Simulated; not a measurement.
**A self-consistent single point of Ge (R-3m, 2 atoms in the cell) with the unnamed code**

Level of theory: PBE (plane waves, PAW; the unnamed code).

This input was run:

Unnamed-code input:
```yaml
# Ge
crystal:
  lattice:
    - [0.00000000, 2.84314500, 2.84314500]
    - [2.84314500, 0.00000000, 2.84314500]
    - [2.84314500, 2.84314500, 0.00000000]
  atoms:
    - { symbol: Ge, position: [0.00507700, 0.00507700, 0.00507700] }
    - { symbol: Ge, position: [0.25000000, 0.25000000, 0.25000000] }
basis:
  ecutwfc: 420.0 eV
kpoints:
  mp_grid:
    grid: [8, 8, 8]
hamiltonian:
  xc: pbe
  pseudopotentials:
    kind: paw
scf:
  occupations:
    method: fermi_dirac
    width: 0.01 eV
output:
  forces: true
  eigenvalues: true
  stress: true
```

Output (repeated stretches shortened):

```
WARN dft: RAYON_NUM_THREADS=1 ignored (pool sized by the plan → 1); use --threads N
Pseudopotentials: kind: paw
Pseudopotential: Ge, paw, valence charge 14
Crystal: 2 atoms, lattice volume = 45.965 Å³
Basis set: ecut = 420 eV, 893 PW (Γ), exchange–correlation on 54×54×54 points (8 copies of the dense FFT grid, shifted against one another)
Bands: 18, of which v1, the nominal top of the filled ones, is band 14 counted from 1 (13 counted from 0)
Symmetry: 12 space group operations
Space group: R-3m (ITA 166), of the structure as read, at distance tolerance 3.6e-5 Å
k-points: 65 of 512
Initial density: superposition of atomic densities (neutral atoms: chi_scale 0, normalization atom), corrected by the library's trained network
Initial wavefunctions: pseudopotential atomic-orbital guess
Eigensolver: davidson
Functional: x = pbe(κ = 0.804, μ = 0.2195149727645171), c = pbe(β = 0.06672455060314922)
SCF iter   1: F=—  HF=-8589.928993 eV  |F-HF|=—  |Δ(HF+E_count)|=         —  Δρ=1.41e-3  dr2=9.48e-4  ethr=1.77e-3  ⟨swp⟩=6.0  Hψ=5452  notcnv=0
all-band conjugate gradients solve this SCF's bands
preconditioner: auto → none
SCF iter   2: F=—  HF=-8589.928745 eV  |F-HF|=—  |Δ(HF+E_count)|=   2.48e-4  Δρ=8.44e-4  dr2=1.96e-4  ethr=3.39e-6  ⟨swp⟩=2.0  Hψ=2860  notcnv=0
SCF iter   3: F=—  HF=-8589.928751 eV  |F-HF|=—  |Δ(HF+E_count)|=   5.63e-6  Δρ=2.76e-4  dr2=2.45e-5  ethr=6.99e-7  ⟨swp⟩=2.0  Hψ=2338  notcnv=0
SCF iter   4: F=—  HF=-8589.928778 eV  |F-HF|=—  |Δ(HF+E_count)|=   2.74e-5  Δρ=7.83e-5  dr2=2.28e-6  ethr=8.74e-8  ⟨swp⟩=2.0  Hψ=1510  notcnv=0
iter 5 did not close the SCF: its close was put off for the readings that it lacked (scf_convergence_deferred on its scf_iter line)
SCF iter   5: F=-8589.928781 eV  HF=-8589.928781 eV  |F-HF|=4.19e-9  |Δ(HF+E_count)|=   2.44e-6  Δρ=9.04e-6  dr2=2.22e-8  ethr=8.16e-9  ⟨swp⟩=2.0  Hψ=2080  notcnv=0
SCF iter   6: F=-8589.928781 eV  HF=-8589.928781 eV  |F-HF|=2.66e-9  |Δ(HF+E_count)|=   2.62e-8  Δρ=2.83e-6  dr2=2.24e-9  ethr=7.91e-11  ⟨swp⟩=2.1  Hψ=3752  notcnv=0
SCF 1 converged in 6 iterations: F = -8589.928781 eV  dr2 = 2.24e-9
SCF converged after 6 iterations
Free energy (F): -8589.928781 eV
Harris-Foulkes:  -8589.928781 eV  (|F-HF|=2.66e-9)
Internal energy: -8589.928704 eV  (E = F + TS)
E sigma→0 (E₀):  -8589.928742 eV
Entropy (-TS):   -0.000077 eV (-0.038 meV/atom)
Fermi energy:    8.461683 eV
--- Per-component energies (eV) ---
  E_band       = -303.175329
  E_kinetic    = 222.834566
  E_local      = -4963.175397  (includes V_loc(G=0)·N_el)
  E_nonlocal   = 836.979493
  E_hartree    = 2177.542448
  E_xc         = -151.109727
  E_vxc        = -129.174609  (∫ρ·V_xc dr)
  E_paw        = -4039.661498  (= ΣΔE_a)
  E_vpaw       = -625.727455  (= ΣTr[D̂ρ^β])
  E_aug_tail   = 0.000536  (compensation charges beyond the density's cutoff)
  E_ewald      = -2673.339125
  E_smearing   = -0.000077  (= −TS)
  E_closure    = 0.000000  (closes the sum)
  Σ components = -8589.928781   (vs F -8589.928781, Δ=0.00e0)
--- Forces (eV/Å), atoms counted from 1 ---
  atom   1  Ge    -0.33840175    -0.33840175    -0.33840175
  atom   2  Ge     0.33840175     0.33840175     0.33840175
  max |Σ_I F_I| component: 5.55e-17 eV/Å
--- Stress (GPa, compression-positive) ---
        2.670173       0.944748       0.944748
        0.944748       2.670173       0.944748
        0.944748       0.944748       2.670173
  P = ⅓ Tr σ = 2.6702 GPa (26.702 kbar)
  The stress holds the Pulay correction. Without it, at fixed plane waves, as pw.x and ABINIT print it: P = 2.6441 GPa
--- Band table (eV; the first three rows and the last of 65) ---
  k-point 0: bands = ["-16.4177", "-16.3960", "-16.3960", "-16.3686", "-16.3686", "-16.1686", "-16.1686", "-16.1564", "-16.1528", "-16.1528", "-4.2831", "8.1163", "8.2722", "8.5144", "8.5144", "10.8148", "10.8148", "11.1294"]
  k-point 1: bands = ["-16.4237", "-16.4034", "-16.3936", "-16.3593", "-16.3578", "-16.1779", "-16.1723", "-16.1712", "-16.1455", "-16.1390", "-4.0970", "6.0494", "7.8667", "8.1780", "9.3223", "11.2402", "11.4936", "11.8422"]
  k-point 2: bands = ["-16.4325", "-16.4117", "-16.3872", "-16.3436", "-16.3420", "-16.1900", "-16.1866", "-16.1788", "-16.1377", "-16.1279", "-3.5583", "3.7342", "7.3537", "7.6395", "8.9521", "11.8082", "12.1504", "13.9410"]
  k-point 64: bands = ["-16.4275", "-16.4275", "-16.4158", "-16.3223", "-16.3223", "-16.2048", "-16.2048", "-16.1603", "-16.1214", "-16.1214", "-2.1177", "0.5978", "7.0225", "7.0225", "8.6465", "12.1781", "12.1781", "15.5689"]
```

The run converged in 6 iterations.

The starting cell has typed, rounded lattice constants, without a prior relaxation at this level. Its lattice was rescaled by up to half a per cent. One atom was moved a little off its site on purpose. The unnamed code's pressure includes its estimate of the finite-basis (Pulay) stress.
